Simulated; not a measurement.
The reference is ZnCu in the CsCl type structure (space group Pm-3m, No. 221; a = 2.964 Å; relaxed with 0.1 eV smearing). Axes: x, y, z lie along the cube axes.

Method: DFT with PBE, PAW potentials and a 420 eV plane-wave cutoff, no SOC.

For the base:

```
Item                            Result
-----------------------------  -------
Shortest interatomic distance  2.567 Å
```

One thing is altered: tensile biaxial strain of 1.25 % in the plane normal to [111], as in epitaxy on a mismatched substrate; the out-of-plane cell vector and the atoms relax.

Problem. Predict the new shortest interatomic distance and in-plane stress.

Solution. The shortest interatomic distance falls by 0.0146 Å (2.567 Å → 2.553 Å); the mean in-plane stress (compression positive) amounts to -3.1 GPa.

No phonon test of stability was made. All final runs are without spin polarisation.
